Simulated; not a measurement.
Take ZnInGaO₄ (space group R3m, No. 160; a = 3.3107 Å, c = 25.7621 Å (hexagonal axes)) as the base. This is an ordered model with Ga and Zn in separate layers; in the real crystal they share their sites at random.

All numbers come from r2SCAN, no spin-orbit coupling.

Base values:

```
Quantity                                      Value
-----------------------------  --------------------
Width of the top valence band               0.55 eV
Electron mass                        0.22 mₑ (at Γ)
Valence-band top at Γ          0.00, 0.00, -0.60 eV
```

It is then changed as follows: the cell is scaled by 1.0222 in all directions, atoms relaxed at fixed cell.

Problem. What does the calculation give for the width of the top valence band after the change?

Solution. The width of the top valence band falls by 0.12 eV (0.55 eV → 0.43 eV).

Problem. Estimate the effect on the electron mass.

Solution. The electron mass goes from 0.22 mₑ (at Γ) to 0.19 mₑ along c, 0.20 mₑ across (at Γ).

Problem. What does the calculation give for the valence-band top at Γ after the change?

Solution. The valence-band top at Γ (three highest levels, from the VBM) changes from 0.00, 0.00, -0.60 eV to 0.00, 0.00, -0.46 eV.

Problem. How does this affect the energy relative to the base?

Solution. The energy goes up by 27 meV/atom.

Problem. What happens to the mean gap deformation potential ΔEg/Δln V?

Solution. The mean gap deformation potential ΔEg/Δln V is -3.8 eV.

The changed cell carries an imposed strain; the base is relaxed. Effective masses come from finite differences of ±0.01 Å⁻¹. Whether these cells are dynamically stable was not tested.
